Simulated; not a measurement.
# GeSe, response to strain

Take GeSe in the GeS type structure (space group Pnma, No. 62; a = 10.520 Å, b = 3.824 Å, c = 4.143 Å; layered, stacked along the Cartesian x axis) as the base. Axes: x, y, z lie along a, b, c of the conventional cell.

Strains are applied to the cell and any free atomic positions relax; under biaxial strain the out-of-plane vector relaxes too; under stress the whole cell relaxes.

Calculations: Kohn–Sham DFT with the PBEsol-D3(BJ) functional, run with PAW and 420 eV plane waves, spin-orbit coupling left out.

For the base:

The band gap is 0.11 eV.

Q: The aim is a band gap between 0.47 eV and 0.53 eV. Which of these changes reaches it?
A. isotropic strain +2.34 %
B. uniaxial stress, 1 GPa tension along x
C. isotropic strain +0.61 %
D. biaxial strain −0.80 %, plane normal [001], relaxed out of plane
E. biaxial strain −1.92 %, plane normal [001], relaxed out of plane

A: A, isotropic strain +2.34 %. It gives 0.49 eV; biaxial strain −0.80 %, plane normal [001], relaxed out of plane gives 0.16 eV; biaxial strain −1.92 %, plane normal [001], relaxed out of plane gives 0.29 eV; uniaxial stress, 1 GPa tension along x gives zero; isotropic strain +0.61 % gives 0.21 eV. Changes not listed may reach it too

Stability under load was not tested beyond the relaxation. All final runs are without spin polarisation. Gaps under 0.05 eV, about the width of the smearing, are given as zero. The D3 term's C6 switches between coordination references near this geometry, which can add small steps to energies. The zero or small gap of GeSe can change with the level of theory.
